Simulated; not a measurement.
**InN: x(Ga) = 0.667, 12 atoms, P3m1**

Consider InN in the wurtzite structure (space group P6_3mc, No. 186; a = 3.537 Å, c = 5.714 Å).

The other end (x = 1) is GaN in the wurtzite structure (space group P6_3mc, No. 186): 11.37 Å³/atom, gap 1.88 eV.

One thing is altered: Ga replaces 66.7 % of the In, ordered in a cell of 12 atoms (starting symmetry P3m1) and fully relaxed.

Method: PBEsol, PAW, cutoff 420 eV, no spin-orbit coupling. Settings: 12×12×2 k-points, 0.05 eV Fermi–Dirac smearing, for the changed cell.

Band gap: 0.32 eV (base zero)
Gap character (in this cell's own zone, which can be folded): direct at Γ
Valence-band top at Γ (three highest levels, from the VBM): 0.00, 0.00, -0.46 eV
Mixing energy: +0.07 eV/atom (to 0.01 eV only: unlike meshes or grids)
Deviation of the volume from the linear (Vegard-type) interpolation: -0.3 %
Mean first-shell distances: In–N 2.104 Å (end compound 2.156 Å), Ga–N 1.982 Å (end compound 1.946 Å)

Final structure:

```yaml
crystal:
  lattice:
    - [3.29285, 0.00000, 0.00000]
    - [-1.64642, 2.85169, 0.00000]
    - [0.00000, 0.00000, 16.22573]
  atoms:
    - { symbol: Ga, position: [0.33333, 0.66667, 0.00502] }
    - { symbol: In, position: [0.33333, 0.66667, 0.67647] }
    - { symbol: Ga, position: [0.33333, 0.66667, 0.31986] }
    - { symbol: Ga, position: [0.66667, 0.33333, 0.84756] }
    - { symbol: In, position: [0.66667, 0.33333, 0.49120] }
    - { symbol: Ga, position: [0.66667, 0.33333, 0.16254] }
    - { symbol: N, position: [0.33333, 0.66667, 0.81032] }
    - { symbol: N, position: [0.33333, 0.66667, 0.43845] }
    - { symbol: N, position: [0.33333, 0.66667, 0.12506] }
    - { symbol: N, position: [0.66667, 0.33333, 0.96766] }
    - { symbol: N, position: [0.66667, 0.33333, 0.62290] }
    - { symbol: N, position: [0.66667, 0.33333, 0.28257] }
```

Each cell is one ordered arrangement of few atoms, which overstates ordering effects compared with a random alloy. No phonon test of stability was made. The final runs are not spin-polarised. A zero or small gap of InN can be the functional's error rather than a property of the material. k-point labels follow each cell's own Brillouin zone.
